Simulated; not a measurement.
**KBr: response to strain**

Start from KBr in the rock salt structure (space group Fm-3m, No. 225; a = 6.5491 Å). Axes: x, y, z lie along the cube axes.

Strains are applied to the cell along z, with the other cell strains held at zero, and any free atomic positions relax.

Computed with PBEsol (plane waves to 420 eV, PAW, no SOC).

Notes on the quantities. energy relative to the base: free energy F.

| case | shortest interatomic distance | energy relative to the base |
|---|---|---|
| base | 3.275 Å | 0 meV/atom |
| uniaxial strain ε_zz = −3.00 % | 3.176 Å | +4.3 meV/atom |
| uniaxial strain ε_zz = −2.00 % | 3.209 Å | +1.8 meV/atom |
| uniaxial strain ε_zz = −1.50 % | 3.225 Å | +1.0 meV/atom |
| uniaxial strain ε_zz = −1.00 % | 3.242 Å | +0.4 meV/atom |
| uniaxial strain ε_zz = −0.50 % | 3.258 Å | +0.1 meV/atom |
| uniaxial strain ε_zz = +0.50 % | 3.275 Å | +0.1 meV/atom |
| uniaxial strain ε_zz = +1.00 % | 3.275 Å | +0.4 meV/atom |
| uniaxial strain ε_zz = +2.50 % | 3.275 Å | +2.2 meV/atom |
| uniaxial strain ε_zz = +3.00 % | 3.275 Å | +3.1 meV/atom |

 
Under compression the shortest distance is the K–Br bond along z; under tension it is the unchanged K–Br bonds along x and y.

Stability against distortions was not tested.

The program is a code for electronic structure.
